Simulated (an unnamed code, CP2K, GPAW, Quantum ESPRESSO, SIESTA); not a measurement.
**One structure in several programs: CsBS2 (Immm, 8 atoms in the cell)**

Self-consistent single point.

```
CsBS2
1.0
   -2.30512     3.12859     9.02219
    2.30512    -3.12859     9.02219
    2.30512     3.12859    -9.02219
Cs B S
2 2 4
Direct
  0.35893   0.85893   0.50000
  0.64107   0.14107   0.50000
  0.93248   0.43248   0.50000
  0.06752   0.56752   0.50000
  0.83534   0.33534   0.50000
  0.16466   0.66466   0.50000
  0.77009   0.50000   0.27009
  0.22991   0.50000   0.72991
```

All programs got the same cell, k-point mesh and kind of occupations (in the unnamed code's words: kpoints.mp_grid.grid = 4 4 4; scf.occupations.method = fermi_dirac; scf.occupations.width = 0.02 eV); potentials, basis and cutoffs are each program's usual ones.

```tsv
code	model	pressure (GPa)	largest force (eV/Å)	gap on the mesh (eV)	k-points	cutoff
SIESTA	GGA PBEsol, numerical atomic orbitals DZP, PseudoDojo PBEsol standard norm-conserving potentials (rewritten from UPF to PSML)	-1.17	0.131	2.882	44	grid 350 Ry
Quantum ESPRESSO	PBEsol, GBRV 1.5 ultrasoft (PBESOL) pseudopotentials	-1.56	0.414	2.640	18	40 Ry
CP2K	PBEsol, GPW, DZVP-MOLOPT-SR-GTH basis, GTH-PBE potentials (GTH_POTENTIALS)	-1.28	0.275	2.677	36	grid 500 Ry
GPAW	PBEsol, GPAW PAW datasets PBEsol (made by gpaw-setup)	–	0.405	2.631	18	900 eV
unnamed code	PBEsol, PAW files made with PBE	-1.56	0.420	2.633	18	default
```

Size of the force on each atom (eV/Å): Sizes of forces hide their directions.

| code | Cs1 | Cs2 | B3 | B4 | S5 | S6 | S7 | S8 |
|---|---|---|---|---|---|---|---|---|
| SIESTA | 0.010 | 0.010 | 0.131 | 0.131 | 0.021 | 0.021 | 0.036 | 0.036 |
| Quantum ESPRESSO | 0.001 | 0.001 | 0.064 | 0.064 | 0.414 | 0.414 | 0.391 | 0.391 |
| CP2K | 0.026 | 0.026 | 0.193 | 0.193 | 0.196 | 0.196 | 0.275 | 0.275 |
| GPAW | 0.003 | 0.003 | 0.067 | 0.067 | 0.405 | 0.405 | 0.379 | 0.379 |
| unnamed code | 0.002 | 0.002 | 0.062 | 0.062 | 0.420 | 0.420 | 0.398 | 0.398 |

A dash marks a value that a program does not give, or that is left out as unsure.

Gaps are read on the mesh.

The spread over the programs that give each value: pressure within 0.39 GPa; largest force within 0.289 eV/Å; gap on the mesh within 0.251 eV.

The starting cell comes from a database of computed structures (which also holds hypothetical and non-ambient phases and stackings), without a prior relaxation at this level. Its lattice was rescaled by a random factor within 2.5 % of one.

### Question
Why do the programs differ, and what cannot be compared?

### Answer
Differences of this kind can come from the potentials, where these differ, and from what each basis and cutoff leave unconverged. The zero of total energies and Fermi levels follows the potentials and each program's conventions, so they are not compared here. SIESTA and CP2K use small atom-centred bases, whose incompleteness enters pressures, forces and empty levels differently from a plane-wave cutoff. The unnamed code's pressure is given at a fixed set of plane waves, as the other plane-wave codes print theirs. The pressure of GPAW is left out: its cutoff lies under the one at which its stress was checked. The programs reduce the same mesh by symmetry to different extents, which changes the work and not the result. In the gap, SIESTA (by 0.249) lies more than 0.12 eV from the median of the plane-wave programs. In the sizes of the forces, the plane-wave programs agree within 0.02 eV/Å on each atom, while SIESTA and CP2K give much smaller forces on the sulfur atoms and larger ones on boron.

Left out of this page: ABINIT and FLEUR (stopped by limits of time or memory).

The unnamed code is a first-principles code.

Keys are those of the unnamed code.
